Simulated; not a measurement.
Consider a (110) superlattice of 7 layers of AlSb and 7 of MgSe (both in the zinc blende type), in-plane lattice that of InP; the cell holds Al7Sb7Mg7Se7 (MgSe held in this type, which need not be the stable form). Offsets are the edge of MgSe less that of AlSb.

The numbers are results of PBE (plane waves to 420 eV, PAW), not measurements. No spin–orbit coupling; with elements this heavy it can move edges by tenths of an eV. Its k-point mesh 6×4×1, Fermi–Dirac width 0.01 eV. The InP cell relaxed slightly off cubic, which is why the two in-plane strains of each material differ a little.

**Question.** Predict its period, strains, gap and valence-band offset.

**Answer.** 
| Quantity | Value |
|---|---|
| period | 30.81 Å |
| in-plane lattice vector | 4.215 Å |
| strain of bulk AlSb held on this lattice, in plane and along the normal | -4.25 and -4.33 %, then +3.09 % |
| strain of bulk MgSe held on this lattice, in plane and along the normal | -0.58 and -0.66 %, then +0.57 % |
| PBE gap of the superlattice over the mesh and listed points off it | 0.58 eV |
| valence offset, MgSe less AlSb (PBE) | -2.27 eV |
